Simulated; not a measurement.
A stack in vacuum: ZnO-ML (1×1) on TaS2 (1×1), started at antiparallel, no shift (TaS2 trigonal-prismatic (1H); facing Zn atop S, held by symmetry; ZnO-ML a predicted or substrate-bound sheet, here free; layers strained to one cell).

All values below come from PBE+D3(BJ) (plane waves to 420 eV, PAW). Spin–orbit coupling is left out; the runs are not spin-polarised. Its k-point mesh 15×15×1, Fermi–Dirac width 0.05 eV. A dipole correction is on.

### Question
Predict its spacing, binding and band alignment.

### Answer
| Item | Result |
|---|---|
| gap between facing atomic planes | 2.79 Å |
| step of the vacuum level across the stack (top less bottom) | +0.01 eV |
| in-plane strain of ZnO-ML against the same sheet relaxed alone | +1.3 % |
| interaction energy of the frozen layers | -33.5 meV/Å² |
| interaction energy without the D3 term at this geometry | -4.7 meV/Å² |
| work functions of the lower and upper faces | 5.91 and 5.92 eV |
| electron and hole barriers of ZnO-ML, by shifting the isolated sheet's edges rigidly with the potential inside it | 1.74 and -0.11 eV |
| work function of the free TaS2 face | 5.91 eV |
| electron barrier by the Schottky–Mott rule, from the layers frozen as in the stack | 2.58 eV |
